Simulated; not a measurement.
Seebeck coefficient (μV/K, mean over directions) of p-type Ca2RuH6 (Fm-3m) against carrier density, PBEsol, rigid bands run with an electronic-structure code. Computed gap 2.38 eV; densities at which minority carriers matter at this gap, or further valleys turn the trend, are left out. Conductivity mass 12.4 mₑ (harmonic mean over directions), N_v = 6.0e21 cm⁻³ at 300 K.

```json
[
 {"hole density": "1e16 cm⁻³", "300 K": "1311", "500 K": "1345"},
 {"hole density": "1e17 cm⁻³", "300 K": "1113", "500 K": "(withheld)"},
 {"hole density": "1e18 cm⁻³", "300 K": "915", "500 K": "948"},
 {"hole density": "3e18 cm⁻³", "300 K": "820", "500 K": "854"},
 {"hole density": "1e19 cm⁻³", "300 K": "(withheld)", "500 K": "750"},
 {"hole density": "3e19 cm⁻³", "300 K": "621", "500 K": "655"},
 {"hole density": "1e20 cm⁻³", "300 K": "518", "500 K": "552"},
 {"hole density": "3e20 cm⁻³", "300 K": "(withheld)", "500 K": "457"},
 {"hole density": "1e21 cm⁻³", "300 K": "319", "500 K": "353"}
]
```

What belongs in the gaps?


- 1e17 cm⁻³, 500 K: 1147
- 1e19 cm⁻³, 300 K: 716
- 3e20 cm⁻³, 300 K: 423

Rigid bands with a gap fixed in temperature, one relaxation time for all states, no polarons or phonon drag, and whether or not such doping can be reached. Spin-orbit coupling is left out; where it splits the top of the valence band, N_v and the p-type Seebeck coefficient come out somewhat high without it.

Computed structure with no diffraction record at hand here (it may be known, metastable or hypothetical): Ca2RuH6 (Fm-3m).
